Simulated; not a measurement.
Surface energy of the (211) surface of beta tin in its 1x1 cell, outermost plane spacing 0.51 Å in the ideal cut, worked from total energies, which count from the potentials' own zero.

Calculation: PBE (plane waves to 420 eV, PAW).

Model: 12-atom slab, 10.8 Å thick at the start, 9x6x1 mesh, Fermi-Dirac 0.1 eV, dipole correction, all atoms relaxed; start symmetry kept, larger cells not searched; no spin, no spin-orbit, no U.

| quantity | value |
|---|---|
| slab, Sn12 | -72288.6674 eV |
| bulk cell, Sn2, on the slab's in-plane mesh | -12048.3377 eV |
| area of one face | 27.722 Å² |

**Question.** What surface energy follows, as the mean over the slab's two faces?

**Answer.** the slab holds N = 6 bulk cells, so E(slab) − N·E(bulk) = 1.359 eV. Divided by 2A = 55.44 Å² this is 24.5 meV/Å², and with 1 eV/Å² = 16.02 J/m², γ = 0.39 J/m².
